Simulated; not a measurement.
Consider BeBr₂ (space group Ibam, No. 72; a = 5.8731 Å, b = 10.7997 Å, c = 5.5149 Å; made of chains). Axes: x, y, z lie along a, b, c of the conventional cell.

Perturbation: uniaxial stress, 1 GPa compression along x; all other stress components relax to zero.

Levels (PAW): PBEsol (420 eV, scalar-relativistic without spin-orbit coupling); r2SCAN (500 eV, no SOC); HSE06 (420 eV, no SOC).

One geometry, relaxed with PBEsol, under each level:

| level | band gap | lowest conduction level above the VBM at special points | pressure |
|---|---|---|---|
| PBEsol | 5.13 eV | Γ 5.13 eV; X 5.48 eV; Λ₀ 5.68 eV; G₀ 5.68 eV | 3.3 kbar |
| r2SCAN | 6.00 eV | Γ 6.00 eV; X 6.14 eV; Λ₀ 6.37 eV; G₀ 6.37 eV | 9.4 kbar |
| HSE06 | 6.53 eV | Γ 6.53 eV; X 6.78 eV; Λ₀ 7.01 eV | – |

Single points use the geometry relaxed with PBEsol. Their cutoffs differ, which shifts pressures a little. HSE06 gaps are upper bounds (no full band path). Load acts through the strain it causes; cell and atoms are relaxed under it. Stability under load was not tested beyond the relaxation. No dispersion term is included in the PBEsol runs.
